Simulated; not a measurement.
Fe_Sn in rutile SnO2 (start: the Sn site; 72-site cell, 2×2×2 shifted sampling), O-rich (Δμ(Sn) = -4.88 eV, Δμ(Fe) = -2.97 eV, bounded by Fe2O3 (R-3c); only phases computed here count, gases as isolated molecules at 0 K). Computed with PBE, PAW (plane waves to 420 eV). In charge state 0 (moment 2.0 μB) the formation energy is 0.35 eV. The crystal has 2.65 × 10^22 Sn sites per cm³.

Q: Estimate the equilibrium concentration at 1100 K in the dilute limit, leaving out vibrational entropy and degeneracy.

A: kT = 0.0948 eV; c = N exp(−E_f / kT) = 2.65 × 10^22 × exp(−3.7) ≈ 7 × 10^20 cm^-3. An error of 0.2 eV in E_f moves this by a factor of 8.
